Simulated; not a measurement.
Where the default PAW files enter, the runs use the earlier of the program's two default sets.

By PBEsol, the system below comes out a metal.

Given:

```
CELL_PARAMETERS angstrom
      4.76064     0.00000     0.00000
     -2.36190     4.13341     0.00000
      1.19937     2.06671     4.26290
ATOMIC_POSITIONS crystal
  Ti 0.50000 0.50000 0.00000
  Ti 0.25000 0.75000 0.50000
  Si 0.16257 0.83743 0.00000
  Si 0.83743 0.16257 0.00000
  Si 0.58743 0.41257 0.50000
  Si 0.91257 0.08743 0.50000
```

Space group of this cell: Fddd. The cell is taken as given; by PBEsol its mean pressure is -2.0 GPa.

The current runs along the normal of the first two printed vectors. G/A is the ballistic conductance of the perfect crystal per area, averaged over 0.1 eV about the Fermi level. Channels are counted on a mesh of 22×22 or 24×24 wavevectors across the current, which changes between runs, so differences of a few hundredths in G/A may be noise of the mesh and show no trend with strain. All runs by the program, plane waves and PAW, without spin-orbit coupling; the base is PBEsol.

| run | mean pressure (GPa) | G/A, both spins (10¹⁵ S/m²) |
|---|---|---|
| base | -2.0 | 0.54 |
| all lengths scaled by 0.98 | 8.2 | (withheld) |
| lengths across the current scaled by 0.98, ions clamped | 4.0 | 0.54 |
| lengths across the current scaled by 1.02, ions clamped | -6.7 | 0.52 |
| lengths along the current scaled by 0.97, ions clamped | 3.9 | 0.52 |
| lengths along the current scaled by 1.03, ions clamped | -6.5 | (withheld) |

**Question.** What belongs in the gaps, to within the noise of the mesh?

**Answer.** 
- all lengths scaled by 0.98, G/A, both spins (10¹⁵ S/m²): 0.55
- lengths along the current scaled by 1.03, ions clamped, G/A, both spins (10¹⁵ S/m²): 0.53
